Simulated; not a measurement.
**Element substitutions in Sb**

Take Sb in the A7 type structure (space group R-3m, No. 166) as the base.

Space group R-3m, hexagonal axes (No. 166); a = b = 4.328 Å, c = 11.344 Å, α = β = 90.00°, γ = 120.00°

```tsv
atom	site	symmetry	x	y	z
Sb	6c	3m	0.0000	0.0000	0.2332
```
(The calculation used a cell of 2 atoms; values per cell refer to that cell.)

Each row replaces one element on all its sites; cell and atoms are relaxed.

Calculations: DFT with r2SCAN+rVV10, PAW potentials and a 500 eV plane-wave cutoff, no spin-orbit coupling.

| variant | volume per atom | space group |
|---|---|---|
| base | 30.67 Å³ | R-3m (No. 166) |
| Sb → Te | 31.81 Å³ | R-3m (No. 166) |
| Sb → Cr | 11.59 Å³ | R-3m (No. 166) |
| Sb → Fe | 12.01 Å³ | Fm-3m (No. 225) |
| Sb → As | 21.92 Å³ | R-3m (No. 166) |

Te and Cr keep the space group R-3m but leave the A7 structure: both relax to a rhombohedral cell with one atom. Fe becomes face-centred cubic and was run ferromagnetic (2.8 μB per atom). Other magnetic orders were not ruled out. Swap products start from the parent's structure and symmetry; they can be hypothetical, and stability was not tested. The starting moments on Cr died away, so its row is non-magnetic; a magnetic solution may still exist.
